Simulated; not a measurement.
Band offset of AlP/AlAs (001) on AlP by the potential line-up, from a (001) superlattice of 6 double layers of AlP and 6 of AlAs (both in the zinc blende type), in-plane lattice that of AlP; the cell holds Al12P6As6. Offsets are the edge of AlAs less that of AlP.

Levels used, each named beside its values: PBE (plane waves to 420 eV, PAW); HSE06 (plane waves to 420 eV, PAW). Geometries and values that name no level are of the first. No spin–orbit coupling; PBE gaps are too small against experiment. Its k-point mesh 6×6×1, Fermi–Dirac width 0.01 eV. HSE06 ran on meshes of its own (5×5×4); its edges and gaps are taken over the mesh and over extra points off it, mostly where PBE has its edges.

```
quantity (eV)                                          AlP   AlAs
---------------------------------------------------  -----  -----
valence edge over the bulk's mean potential (HSE06)  2.187  1.008
conduction edge over the same (HSE06)                4.504  2.811
```

In the superlattice the mean electrostatic potential energy in AlAs lies +1.783 eV against that in AlP (PBE).

### Question
Work out the offsets and the type of alignment.

### Answer
Valence: 1.008 − (2.187) + (+1.783) = +0.60 eV. Conduction: 2.811 − (4.504) + (+1.783) = +0.09 eV. The junction is type II (staggered).
